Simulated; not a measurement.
Worked example: self-consistent single point of CoNiGe (P6_3/mmc, 6 atoms in the cell) in the unnamed code.

Method: PBEsol with spin-orbit coupling, PAW files made with PBE (plane waves; the unnamed code).

```
CoNiGe
1.0
    3.99412     0.00000     0.00000
   -1.99706     3.45901     0.00000
    0.00000     0.00000     5.08234
Co Ni Ge
2 2 2
Direct
  0.00000   0.00000   0.50000
  0.00000   0.00000   0.00000
  0.33333   0.66667   0.75000
  0.66667   0.33333   0.25000
  0.33333   0.66667   0.25000
  0.66667   0.33333   0.75000
```

Reference input (self-consistent single point, DFT, PBEsol, plane waves, PAW files made with PBE): kpoints.mp_grid.grid = 9 9 6; hamiltonian.xc = pbesol; hamiltonian.pseudopotentials = {kind: paw} (the program's default PAW files); scf.occupations.method = fermi_dirac; scf.occupations.width = 0.0073 Ry. This run's input differs from it in these lines:

Unnamed-code input:
```diff
@@ -16,3 +16,6 @@
   xc: pbesol
-  pseudopotentials: { paw: { folder: ./paw }, kind: paw }
+  pseudopotentials: { paw: { folder: ./paw }, kind: paw_fr }
+magnetization:
+  noncollinear: true
+  spin_orbit: true
 scf:
```

The program printed (abridged):

```
SCF iter   1: F=—  HF=-30307.676435 eV  |F-HF|=—  |Δ(HF+E_count)|=         —  Δρ=1.38e-1  dr2=1.25e1  dr2_m=0.00e0 (ungated)  ethr=3.10e-3  |M|=0.00e0 ∫|m|=0.00e0 μB  |m|>n=0.0e0 m-floor=0.0e0 τ_xc=0.0e0  β_m=0.30  ⟨swp⟩=5.7  Hψ=12379  notcnv=0  defer=190
all-band conjugate gradients solve this SCF's bands
preconditioner: auto → Kerker (q_TF=auto, 2.884 Å⁻¹)
spin=Noncollinear: Kerker preconditioning applied to the charge; magnetization (m_x, m_y, m_z) channels mix plain (no charge-response kernel on spin).
   [... lines left out ...]
SCF iter  13: F=—  HF=-30305.702946 eV  |F-HF|=—  |Δ(HF+E_count)|=   4.09e-7  Δρ=2.24e-5  dr2=3.38e-7  dr2_m=0.00e0 (ungated)  ethr=4.04e-9  |M|=0.00e0 ∫|m|=0.00e0 μB  |m|>n=0.0e0 m-floor=0.0e0 τ_xc=0.0e0  β_m=0.89  ⟨swp⟩=1.7  Hψ=2877  notcnv=0  defer=366
SCF iter  14: F=-30305.702946 eV  HF=-30305.702946 eV  |F-HF|=1.74e-8  |Δ(HF+E_count)|=   3.93e-8  Δρ=7.75e-6  dr2=2.60e-8  dr2_m=0.00e0 (ungated)  ethr=1.02e-10  |M|=0.00e0 ∫|m|=0.00e0 μB  |m|>n=0.0e0 m-floor=0.0e0 τ_xc=0.0e0  ⟨swp⟩=9.9  Hψ=11990  notcnv=0
SCF 1 converged in 14 iterations: F = -30305.702946 eV  dr2 = 2.60e-8
Magnetization: |M| = 0.0000 μB,  M = (+0.0000, +0.0000, +0.0000) μB
Absolute magnetization: 0.0000 μB (∫|m|)
  site 0: m = (+0.0000, +0.0000, +0.0000) μB, |m| = 0.0000 μB  (R = 1.05 Å)
  site 1: m = (+0.0000, +0.0000, +0.0000) μB, |m| = 0.0000 μB  (R = 1.05 Å)
  site 2: m = (+0.0000, +0.0000, +0.0000) μB, |m| = 0.0000 μB  (R = 0.95 Å)
  site 3: m = (+0.0000, +0.0000, +0.0000) μB, |m| = 0.0000 μB  (R = 0.95 Å)
  site 4: m = (+0.0000, +0.0000, +0.0000) μB, |m| = 0.0000 μB  (R = 0.95 Å)
  site 5: m = (+0.0000, +0.0000, +0.0000) μB, |m| = 0.0000 μB  (R = 0.95 Å)
Free energy (F): -30305.702946 eV
Internal energy: -30305.537729 eV  (E = F + TS)
E sigma→0 (E₀):  -30305.620338 eV
Entropy (-TS):   -0.165218 eV (-27.536 meV/atom)
Fermi energy:    17.562876 eV
   [... lines left out ...]
  atom   1  Co    -0.00000000    -0.00000000     0.00000000
   [... zero for the other atoms too ...]
--- Stress (GPa, compression-positive) ---
       -8.203790       0.000000       0.000000
        0.000000      -8.203790       0.000000
        0.000000       0.000000      -7.174208
  P = ⅓ Tr σ = -7.8606 GPa (-78.606 kbar)
  The stress holds the Pulay correction. Without it, at fixed plane waves, as pw.x and ABINIT print it: P = -7.9845 GPa
```

The run converged in 14 iterations. No starting moments were set and the moments stayed at zero throughout, and the reference run has no spin polarization, so neither run tests whether this Co–Ni compound is magnetic; the pressures are those of the non-magnetic state. Against the reference run the pressure moves little (-7.90 to -7.86 GPa).

The starting cell comes from a database of computed structures (which also holds hypothetical and non-ambient phases and stackings), without a prior relaxation at this level. With a pressure of about -8 GPa the cell is away from its equilibrium volume at this level. The unnamed code's pressure includes its estimate of the finite-basis (Pulay) stress.

Cost on one core of a shared machine: roughly 40 s.
